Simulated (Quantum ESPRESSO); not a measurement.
# Convergence test for BN (F-43m, 2 atoms in the cell)

```xyz
2
Lattice="0.0000 1.8270 1.8270 1.8270 0.0000 1.8270 1.8270 1.8270 0.0000" Properties=species:S:1:pos:R:3 pbc="T T T"
B      0.0000     0.0000     0.0000
N      2.7404     2.7404     2.7404
```

Method of the run: PBE, GBRV 1.5 ultrasoft (PBE) pseudopotentials (plane waves; Quantum ESPRESSO 7.5).

The starting cell comes from a database of computed structures (which also holds hypothetical and non-ambient phases and stackings), without a prior relaxation at this level. Its lattice was rescaled by a random factor within 2.5 % of one. In the base run, with a pressure of about -9 GPa the cell is away from its equilibrium volume at this level. The shifted mesh does not hold Γ, so a gap read on it misses any band edge there.

Held fixed: ecutwfc = 40 Ry; ecutrho = 200 Ry; occupations = smearing; smearing = fermi-dirac; degauss = 0.000734986 Ry; potentials = {B: b_pbe_v1.4.uspp.F.UPF, N: n_pbe_v1.2.uspp.F.UPF}; K_POINTS = automatic 15 15 15 1 1 1; conv_thr = 1e-09 Ry.

ΔF is the free energy per atom less that of the last row (68).

```csv
nbnd,ΔF (meV/atom),pressure (GPa),gap on the mesh (eV),bands,iterations
5,0.00,-8.69,4.563,5,11
6,0.00,-8.68,4.563,6,11
8,0.00,-8.68,4.563,8,7
12,0.00,-8.68,4.563,12,7
20,0.00,-8.68,4.563,20,7
36,0.00,-8.68,4.563,36,7
68,0.00,-8.68,4.563,68,7
```

Energy within 10 meV/atom of the last row: from nbnd = 5 on, the coarsest one.

Gap on the mesh within 0.02 eV of the last row: from nbnd = 5 on, the coarsest one. The value it settles on is 4.563 eV at this level of theory and with the other settings as held.

Gaps are taken between levels on the mesh.

Left out of this page: 1 run of the series failed or unconverged.
